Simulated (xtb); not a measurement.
xtb 6.7.1, GFN2-xTB: Zn(Cl)(hfac)(OH2)2, 22 atoms. The geometry is a generated start, not checked to be a minimum at this level.

```yaml
method: GFN2-xTB
"--acc": 1 (default)
"--etemp (K)": 300 (default)
detailed input (--input): "none: ANC optimiser, Lindh (1995) Hessian, microcycle=20, maxdispl=1.0, hlow=0.01 (default)"
basis_functions: 79
valence_electrons: 100
```

```xyz
22

Zn     1.5008    -0.5260    -0.9847
Cl     3.2958    -0.9870    -2.0185
F      1.0951     0.3317     3.4900
C     -0.0210    -0.1588     2.9448
F     -1.0431     0.5452     3.4457
F     -0.1644    -1.4144     3.3850
C      0.0577    -0.1238     1.3966
C     -1.0683     0.3397     0.7207
C     -1.1245     0.4217    -0.6678
C     -2.4553     0.9961    -1.2194
F     -2.4806     1.0208    -2.5487
F     -3.5069     0.2687    -0.8133
F     -2.6627     2.2480    -0.7884
O     -0.2767     0.1005    -1.5204
O      1.1399    -0.5280     0.9322
H     -1.9242     0.6640     1.2891
O      0.7667    -2.6163    -1.2386
H      1.4933    -3.1343    -1.6009
H     -0.0208    -2.8241    -1.7527
O      2.1181     1.6478    -0.7400
H      2.4226     2.0001    -1.5852
H      2.8586     1.7285    -0.1256
```

Charge 0 and multiplicity 1 are set for this test and not shown to be the ground state.

The structure is relaxed from this start with --opt LEVEL for the levels crude, sloppy, loose, lax, normal, tight, vtight, extreme, once each. Up to the end of the extreme run atoms move by at most 1.1 Å along an axis.

Q: Choose the cheapest level whose final energy lies within 5 meV of that of extreme.

A: normal: 43 cycles against 107, ending 1.4 meV above.

| level | cycles | energy above the extreme run (meV) | gradient norm (eV/Å) |
|---|---|---|---|
| crude | 1 | 20 | 0.20 |
| sloppy | 1 | 20 | 0.20 |
| loose | 1 | 20 | 0.20 |
| lax | 22 | 6.6 | 0.022 |
| normal | 43 | 1.4 | 0.041 |
| tight | 61 | 0.32 | 0.020 |
| vtight | 68 | 0.28 | 0.0024 |
| extreme | 107 | — | 0.0025 |
